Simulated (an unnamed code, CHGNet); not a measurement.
How the equilibrium volume per atom of α-quartz-type GeO₂ (metastable phase) moves with the method

No measured value is used here.

| level (code) | value (Å³/atom) |
|---|---|
| CHGNet-r²SCAN (CHGNet) | 13.36 |
| LDA (unnamed code) | [?] |
| PBE (unnamed code) | 14.40 |
| PBE-D3(BJ) (unnamed code) | 13.72 |
| PBE-D4 (unnamed code) | [?] |
| r²SCAN+rVV10 (unnamed code) | 13.18 |

Some entries are withheld; supply them.


- LDA (unnamed code), value (Å³/atom): 12.92
- PBE-D4 (unnamed code), value (Å³/atom): 13.58

Cutoffs differ between the levels. The unnamed code's density-functional and Hartree–Fock values are scalar-relativistic unless marked +SOC, with PAW data made under PBE.

Machine-learned potentials (CHGNet-r²SCAN) are trained on DFT data, which may include these solids.
